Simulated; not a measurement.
Input:

```
GeTe
1.0
    2.09067     1.20705     3.42700
   -2.09067     1.20705     3.42700
    0.00000    -2.41409     3.42700
Ge Te
1 1
Direct
  0.99947   0.99947   0.99947
  0.52154   0.52154   0.52154
```

Calculation: PBEsol with spin-orbit coupling, rigid bands (plane waves, PAW). Condition of this run: uniaxial stress zz = 1 GPa (compression positive) (the target of the relaxation). How the cell was made: cell and atoms relaxed with PBEsol, then loaded as said.

Predict the hole conductivity mass (n e² τ/σ) at 300 K and a low doping of 10¹⁶ holes per cm³, by direction if it differs.

0.137 (x), 0.137 (y), 0.176 (z) mₑ.

And the band gap?

0.25 eV at this level; semilocal functionals usually fall short of the measured gap.

Rigid bands, one relaxation time for all states, no polarons.
